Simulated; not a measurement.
A geometry from early in the relaxation of the (101) (indexed on the two-atom tetragonal cell) surface of TiAl in its 1x1 cell (cut with top plane Al + Ti, bottom plane Al + Ti), outermost plane spacing 2.32 Å in the ideal cut.

```yaml
crystal:
  lattice:
    - [2.82550, 0.00000, 0.00000]
    - [0.00000, 4.95231, 0.00000]
    - [0.00000, 0.00000, 42.00000]
  atoms:
    - { symbol: Al, position: [0.00000, 0.67448, 0.19613] }
    - { symbol: Ti, position: [0.50000, 0.17448, 0.19613] }
    - { symbol: Al, position: [0.00000, 0.34896, 0.25138] }
    - { symbol: Ti, position: [0.50000, 0.84897, 0.25138] }
    - { symbol: Al, position: [0.00000, 0.02345, 0.30663] }
    - { symbol: Ti, position: [0.50000, 0.52345, 0.30663] }
    - { symbol: Al, position: [0.00000, 0.69793, 0.36188] }
    - { symbol: Ti, position: [0.50000, 0.19793, 0.36188] }
    - { symbol: Al, position: [0.00000, 0.37241, 0.41713] }
    - { symbol: Ti, position: [0.50000, 0.87241, 0.41713] }
    - { symbol: Al, position: [0.00000, 0.04690, 0.47237] }
    - { symbol: Ti, position: [0.50000, 0.54689, 0.47237] }
    - { symbol: Al, position: [0.00000, 0.72138, 0.52763] }
    - { symbol: Ti, position: [0.50000, 0.22138, 0.52763] }
    - { symbol: Al, position: [0.00000, 0.39586, 0.58287] }
    - { symbol: Ti, position: [0.50000, 0.89586, 0.58287] }
    - { symbol: Al, position: [0.00000, 0.07034, 0.63812] }
    - { symbol: Ti, position: [0.50000, 0.57034, 0.63812] }
    - { symbol: Al, position: [0.00000, 0.74483, 0.69337] }
    - { symbol: Ti, position: [0.50000, 0.24483, 0.69337] }
    - { symbol: Al, position: [0.00000, 0.41931, 0.74862] }
    - { symbol: Ti, position: [0.50000, 0.91931, 0.74862] }
    - { symbol: Al, position: [0.00000, 0.09379, 0.80387] }
    - { symbol: Ti, position: [0.50000, 0.59379, 0.80387] }
```

Set-up: 24 atoms, Al12Ti12, 25.5 Å thick at the start; mesh 13x8x1; 0.1 eV smearing; dipole correction on; one frame; symmetry of the start imposed; no spin, no spin-orbit, no U.

Q: Which of the free atoms feel forces over three tenths of the largest in PBE, and what are they?

A: 

```json
[
 {"atom": "Ti2", "Fx (eV/Å)": "0.00", "Fy": "0.02", "Fz": "0.40"},
 {"atom": "Ti24", "Fx (eV/Å)": "0.00", "Fy": "-0.02", "Fz": "-0.40"},
 {"atom": "Al1", "Fx (eV/Å)": "0.00", "Fy": "-0.11", "Fz": "-0.26"},
 {"atom": "Al23", "Fx (eV/Å)": "0.00", "Fy": "0.11", "Fz": "0.26"},
 {"atom": "Al3", "Fx (eV/Å)": "0.00", "Fy": "-0.02", "Fz": "-0.18"},
 {"atom": "Al21", "Fx (eV/Å)": "0.00", "Fy": "0.02", "Fz": "0.18"},
 {"atom": "Ti4", "Fx (eV/Å)": "0.00", "Fy": "0.11", "Fz": "0.05"},
 {"atom": "Ti22", "Fx (eV/Å)": "0.00", "Fy": "-0.11", "Fz": "-0.05"}
]
```
